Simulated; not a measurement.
# Cs2AgBiBr6: stress against strain

Cs2AgBiBr6 (Fm-3m, 37.815 Å³/atom and stress up to 0.01 GPa in the relaxed cell) under an equal strain ε in the (111) plane with the normal axis free, as in a coherent film. PBE in a plane-wave DFT program (PAW, default set), 420 eV, 5×5×5 Γ-centred mesh, Fermi-Dirac smearing 0.05 eV; ions are relaxed, or left where forces stay under 0.02 eV/Å, within the symmetry of each cell. Against the start cell, which lies near the measured one, the relaxed cell differs by 6.7 % in volume; the values below rest on it. Stress is positive for a compressed cell.

Here s stands for strain and y for stress xx.

| strain (%) | stress xx (GPa) |
|---|---|
| -1.25 | 0.35 |
| -0.63 | 0.17 |
| 0.00 | -0.01 |
| 0.63 | -0.17 |
| 1.25 | -0.33 |
| 2.50 | ? |

Taking a straight line for y over the 5 complete rows: Means: s 0, y 0.002. About the means, the sum of products is -1.0642 and the sum of squares of s is 3.9188; the slope is their ratio. Least squares gives y = 0.002 - 0.2716·s. Residuals (row less fit): 0.008, -0.003, -0.012, -0.001, 0.008; standard error 0.010 (degrees of freedom: 3). The slope gives the biaxial elastic modulus of this plane = 27.2 ± 0.5 GPa (± standard error of the fit, which holds the terms cut off).

What does the fit predict for y at s = 2.50, and how far is the calculated value from it?

y = 0.002 - 0.2716 × 2.50 = -0.677 GPa. The calculation gives -0.64 GPa, 0.037 GPa above the prediction (3.7 % of the range of y in the table). The row lies outside the fitted rows, so this is an extrapolation. From the scatter of the fitted rows alone, a prediction at this place has a standard error of 0.016 GPa, so the miss is 2.3 times that.

A polynomial of degree 2 through the 8 other runs of the series gives -0.63 there. The primitive cell can neither tilt nor turn polar against its symmetry, as such crystals can under strain. The start is a measured cell from the literature; how it stands against other phases or cation orders wasn't checked. Spin-orbit coupling is left out, which can shift these values for the heavy elements here. Rows are the converged runs of the series near zero and its far end, less any whose ions stayed unrelaxed beside relaxed ones; series whose fitted rows scatter by over a few per cent of the range, as at a crossing or softening among them, aren't shown in this form. Most that stay on the fit to the last digits aren't either.
